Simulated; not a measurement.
A 32-atom cell of In on the Cu site in fcc Cu, charge 0, off equilibrium (a step of a relaxation). Level of theory: PBE, PAW (plane waves to 420 eV). 6×6×6 shifted k-points, no spin polarisation. The relaxation began from host sites. No random moves were made, so the site's symmetry is held.

```
32
Lattice="7.260 0.000 0.000 0.000 7.260 0.000 0.000 0.000 7.260" Properties=species:S:1:pos:R:3 pbc="T T T"
In     0.000     0.000     0.000
Cu     0.000     1.840     1.840
Cu     1.840     0.000     1.840
Cu     1.840     1.840     0.000
Cu     0.000     0.000     3.630
Cu     0.000     1.840     5.420
Cu     1.840     0.000     5.420
Cu     1.821     1.821     3.630
Cu     0.000     3.630     0.000
Cu     0.000     5.420     1.840
Cu     1.821     3.630     1.821
Cu     1.840     5.420     0.000
Cu     0.000     3.630     3.630
Cu     0.000     5.420     5.420
Cu     1.821     3.630     5.439
Cu     1.821     5.439     3.630
Cu     3.630     0.000     0.000
Cu     3.630     1.821     1.821
Cu     5.420     0.000     1.840
Cu     5.420     1.840     0.000
Cu     3.630     0.000     3.630
Cu     3.630     1.821     5.439
Cu     5.420     0.000     5.420
Cu     5.439     1.821     3.630
Cu     3.630     3.630     0.000
Cu     3.630     5.439     1.821
Cu     5.439     3.630     1.821
Cu     5.420     5.420     0.000
Cu     3.630     3.630     3.630
Cu     3.630     5.439     5.439
Cu     5.439     3.630     5.439
Cu     5.439     5.439     3.630
```

Q: Which atoms (counted from 1) feel the largest forces, and how much energy is still released from this step to the end of the relaxation?

A: 
| atom | Fx | Fy | Fz | size (eV/Å) |
|---|---|---|---|---|
| Cu2 | 0.00 | 0.29 | 0.29 | 0.41 |
| Cu3 | 0.29 | 0.00 | 0.29 | 0.41 |
| Cu4 | 0.29 | 0.29 | 0.00 | 0.41 |
| Cu6 | 0.00 | 0.29 | -0.29 | 0.41 |
| Cu7 | 0.29 | 0.00 | -0.29 | 0.41 |
| Cu14 | 0.00 | -0.29 | -0.29 | 0.41 |
| Cu12 | 0.29 | -0.29 | 0.00 | 0.41 |
| Cu10 | 0.00 | -0.29 | 0.29 | 0.41 |
| Cu28 | -0.29 | -0.29 | 0.00 | 0.41 |
| Cu23 | -0.29 | 0.00 | -0.29 | 0.41 |
| Cu19 | -0.29 | 0.00 | 0.29 | 0.41 |
| Cu20 | -0.29 | 0.29 | 0.00 | 0.41 |
From this step to the end, relaxation lowers the energy by a further 0.10 eV (0.35 eV in all from the host sites).
